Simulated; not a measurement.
A 96-atom cell of Al on the Si site + N on the C site in 4H silicon carbide, charge 0, off equilibrium (a step of a relaxation). Level of theory: PBE, PAW (plane waves to 420 eV). 2×2×2 shifted k-points, no spin polarisation. The relaxation began from host sites, with small random moves.

```
96
Lattice="9.282 0.000 0.000 0.000 10.718 0.000 0.000 0.000 10.129" Properties=species:S:1:pos:R:3 pbc="T T T"
Si     0.001    -0.003     5.082
Si     0.001    -0.006    10.148
Al     0.001     1.787     2.536
Si     0.000     3.579     7.610
Si     1.551     0.893     7.612
Si     1.554     2.683     5.082
Si     1.553     2.684    10.147
Si     1.558     4.466     2.519
C      0.001    -0.071     1.892
C      0.001     0.008     6.964
N      0.000     1.787     4.533
C      0.000     3.572     9.508
C      1.546     0.895     9.509
C      1.607     2.718     1.891
C      1.543     2.678     6.963
C      1.536     4.452     4.436
Si     0.001     5.364     5.066
Si     0.000     5.359    10.131
Si     0.002     7.144     2.526
Si     0.001     8.929     7.598
Si     1.548     6.255     7.599
Si     1.545     8.044     5.065
Si     1.548     8.039    10.130
Si     1.541     9.818     2.520
C      0.001     5.359     1.899
C      0.001     5.360     6.964
C      0.002     7.148     4.435
C      0.001     8.930     9.494
C      1.548     6.253     9.501
C      1.556     8.028     1.900
C      1.548     8.041     6.961
C      1.542     9.845     4.436
Si     3.098    -0.001     5.067
Si     3.094     0.003    10.134
Si     3.092     1.798     2.517
Si     3.099     3.577     7.598
Si     4.642     0.895     7.602
Si     4.641     2.683     5.063
Si     4.643     2.683    10.131
Si     4.642     4.466     2.525
C      3.092     0.002     1.901
C      3.095     0.002     6.965
C      3.080     1.784     4.434
C      3.096     3.576     9.493
C      4.642     0.895     9.503
C      4.641     2.677     1.901
C      4.641     2.680     6.958
C      4.642     4.467     4.434
Si     3.094     5.357     5.063
Si     3.096     5.361    10.130
Si     3.100     7.148     2.527
Si     3.095     8.932     7.600
Si     4.642     6.255     7.598
Si     4.642     8.037     5.064
Si     4.642     8.042    10.130
Si     4.643     9.833     2.529
C      3.102     5.372     1.900
C      3.094     5.361     6.960
C      3.090     7.147     4.434
C      3.095     8.934     9.503
C      4.641     6.256     9.500
C      4.642     8.048     1.899
C      4.642     8.040     6.962
C      4.643     9.825     4.437
Si     6.187    -0.001     5.068
Si     6.190     0.002    10.133
Si     6.190     1.798     2.518
Si     6.185     3.577     7.597
Si     7.733     0.892     7.612
Si     7.731     2.682     5.081
Si     7.728     2.684    10.147
Si     7.725     4.465     2.518
C      6.191     0.002     1.901
C      6.189     0.001     6.966
C      6.203     1.784     4.436
C      6.187     3.576     9.491
C      7.737     0.895     9.510
C      7.675     2.718     1.891
C      7.742     2.678     6.964
C      7.749     4.452     4.435
Si     6.192     5.357     5.063
Si     6.187     5.360    10.129
Si     6.184     7.148     2.526
Si     6.189     8.932     7.599
Si     7.736     6.254     7.598
Si     7.739     8.044     5.063
Si     7.737     8.039    10.130
Si     7.743     9.818     2.519
C      6.181     5.372     1.899
C      6.190     5.361     6.959
C      6.194     7.147     4.434
C      6.190     8.933     9.501
C      7.736     6.253     9.500
C      7.729     8.028     1.899
C      7.737     8.041     6.960
C      7.744     9.845     4.436
```

Which atoms (counted from 1) feel the largest forces, and how much energy is released by the end of this relaxation?


```csv
atom,Fx,Fy,Fz,size (eV/Å)
Al3,-0.01,0.03,-0.18,0.19
N11,0.02,0.01,0.13,0.13
Si70,-0.09,0.08,0.04,0.13
Si1,0.00,-0.10,0.04,0.10
Si6,0.07,0.05,0.04,0.09
```
Relaxation lowers the energy by 0.003 eV.
